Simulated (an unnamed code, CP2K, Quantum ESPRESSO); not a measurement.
One structure in several programs: LaAg2 (C2/m, 6 atoms in the cell)

Self-consistent single point.

```
CELL_PARAMETERS angstrom
      4.69844    -3.66054     0.00000
      4.69844     3.66054     0.00000
     -2.43179     0.00000     4.12534
ATOMIC_POSITIONS crystal
  La 0.28521 0.28521 0.03474
  La 0.71479 0.71479 0.96526
  Ag 0.12202 0.70956 0.66589
  Ag 0.87798 0.29044 0.33411
  Ag 0.29044 0.87798 0.33411
  Ag 0.70956 0.12202 0.66589
```

Shared settings, as the unnamed code writes them: kpoints.mp_grid.grid = 3 3 4; scf.occupations.method = gaussian; scf.occupations.width = 0.1 eV. Potentials and cutoffs stand in the table.

```json
[
 {"code": "Quantum ESPRESSO", "model": "LDA (PZ), GBRV 1.5 ultrasoft (LDA) pseudopotentials", "pressure (GPa)": "-4.49", "largest force (eV/Å)": "0.029", "cutoff": "40 Ry"},
 {"code": "unnamed code", "model": "LDA (PW92), PAW files made with PBE", "pressure (GPa)": "-3.69", "largest force (eV/Å)": "0.031", "cutoff": "default"},
 {"code": "CP2K", "model": "LDA (Pade form), GPW, DZVP-MOLOPT-SR-GTH basis, GTH-PADE potentials (GTH_POTENTIALS)", "pressure (GPa)": "-2.50", "largest force (eV/Å)": "0.029", "cutoff": "grid 500 Ry"}
]
```

Size of the force on each atom (eV/Å): Sizes of forces hide their directions.

| code | La1 | La2 | Ag3 | Ag4 | Ag5 | Ag6 |
|---|---|---|---|---|---|---|
| Quantum ESPRESSO | 0.011 | 0.011 | 0.029 | 0.029 | 0.029 | 0.029 |
| unnamed code | 0.018 | 0.018 | 0.031 | 0.031 | 0.031 | 0.031 |
| CP2K | 0.022 | 0.022 | 0.029 | 0.029 | 0.029 | 0.029 |

The spread over the programs that give each value: pressure within 1.99 GPa; largest force within 0.002 eV/Å.

CP2K uses small atom-centred bases, whose incompleteness enters pressures, forces and empty levels differently from a plane-wave cutoff. The unnamed code's pressure is given at a fixed set of plane waves, as the other plane-wave codes print theirs; with its correction for the finite basis it is -3.66 GPa. The same LDA comes in different parametrisations, which differ slightly. In the pressure, CP2K (by 1.59) lies more than 1 GPa from the median of the plane-wave programs.

The shared mesh is coarse (it stands for a supercell whose shortest vector is 18 Å), so the values are not converged in it.

The starting cell comes from a database of computed structures (which also holds hypothetical and non-ambient phases and stackings), without a prior relaxation at this level. Its lattice was rescaled by a random factor within 2.5 % of one.

Left out of this page: Elk (not drawn, or without a comparable value).

Keys are those of the unnamed code.
